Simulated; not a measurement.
```yaml
crystal:
  lattice:
    - [4.06417, 0.00000, 0.00000]
    - [0.00000, 5.74176, 0.00000]
    - [0.00000, 0.00000, 20.94035]
  atoms:
    - { symbol: Ga, position: [0.00000, 0.98400, 0.99874] }
    - { symbol: As, position: [0.50000, 0.22595, 0.00346] }
    - { symbol: Ga, position: [0.50000, 0.47675, 0.09912] }
    - { symbol: As, position: [0.00000, 0.72576, 0.09503] }
    - { symbol: Ga, position: [0.00000, 0.97644, 0.19224] }
    - { symbol: As, position: [0.50000, 0.22651, 0.19570] }
    - { symbol: Ga, position: [0.50000, 0.47644, 0.29285] }
    - { symbol: As, position: [0.00000, 0.72651, 0.28938] }
    - { symbol: Ga, position: [0.00000, 0.97675, 0.38597] }
    - { symbol: As, position: [0.50000, 0.22576, 0.39006] }
    - { symbol: Ga, position: [0.50000, 0.48400, 0.48634] }
    - { symbol: As, position: [0.00000, 0.72595, 0.48163] }
    - { symbol: Hg, position: [0.00000, 0.99902, 0.57860] }
    - { symbol: S, position: [0.50000, 0.29044, 0.58427] }
    - { symbol: Hg, position: [0.50000, 0.53798, 0.68907] }
    - { symbol: S, position: [0.00000, 0.80714, 0.69105] }
    - { symbol: Hg, position: [0.00000, 0.03798, 0.79601] }
    - { symbol: S, position: [0.50000, 0.30714, 0.79403] }
    - { symbol: Hg, position: [0.50000, 0.49902, 0.90648] }
    - { symbol: S, position: [0.00000, 0.79044, 0.90081] }
```

All values below come from PBE (plane waves to 420 eV, PAW). Spin–orbit coupling is left out; with elements this heavy it can move edges by tenths of an eV. Its k-point mesh 8×6×2, Fermi–Dirac width 0.01 eV.

### Question
This cell holds two materials in layers. Name them, and give its gap.

### Answer
A (110) superlattice of 6 layers of GaAs and 4 of HgS (both in the zinc blende type), in-plane lattice that of GaAs; the cell holds Ga6As6Hg4S4 (HgS held in this type, which need not be the stable form); the substrate's cell, relaxed on its own mesh, departs from cubic by 0.1 %.
| Quantity | Value |
|---|---|
| strain of bulk HgS held on this lattice, in plane and along the normal | -4.08 and -4.17 %, then +4.08 % |
| PBE gap of the superlattice over the mesh and listed points off it | under 0.05 eV, a closing that PBE's small gaps can cause |
| band offsets | not given, since the middle of a layer isn't like its bulk (the averaged potential bends, or planes rumple or pair) |
